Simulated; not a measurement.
**Worked sum: formation energy of SnC16 (Cm) from the elements**

We look at the formation energy of SnC16 (Cm) from the elements. Reaction: Sn (white tin) + 16 C (graphite) → SnC16 (Cm). A negative value means that the right-hand side lies lower. The value is per atom of the solid.

SnC16 (Cm), 17 atoms in the cell; this is a structure built by hand that this text hasn't matched to a measured one. Conventional cell: a = 8.544 Å, b = 4.934 Å, c = 9.278 Å, α = 90.00°, β = 98.79°, γ = 90.00°.

Setting: static, neutral cells (PAW) whose structures rest at the PBE+D3(BJ) level. The program runs with its default PAW set. Other levels take these structures. The lattices are those relaxed with PBE+D3(BJ), so at other levels the solids can be strained. Larger cells are relaxed on a coarser mesh till forces fall under 0.03 eV/Å, which some starts already meet. Spin-orbit coupling is left out.

Total energies of the cells in eV, at zero smearing width. They compare only within one column; the weights balance every element.

```json
[
 {"cell": "SnC16 (Cm)", "atoms": "17", "weight": "+2", "r2SCAN+D4": "-10063.77789"},
 {"cell": "Sn (white tin)", "atoms": "2", "weight": "−1", "r2SCAN+D4": "-12077.30681"},
 {"cell": "C (graphite)", "atoms": "4", "weight": "−8", "r2SCAN+D4": "-1006.96431"}
]
```

r2SCAN+D4: 2 × (-10063.77789) − (-12077.30681) − 8 × (-1006.96431) = 5.466 eV; dividing by 34 atoms gives 0.16 eV/atom.

What follows from the r2SCAN+D4 value: A formula unit of SnC16 has 17 atoms, so it forms with 0.1608 × 17 = 2.734 eV, or 263.8 kJ/mol at 96.485 kJ/mol per eV.
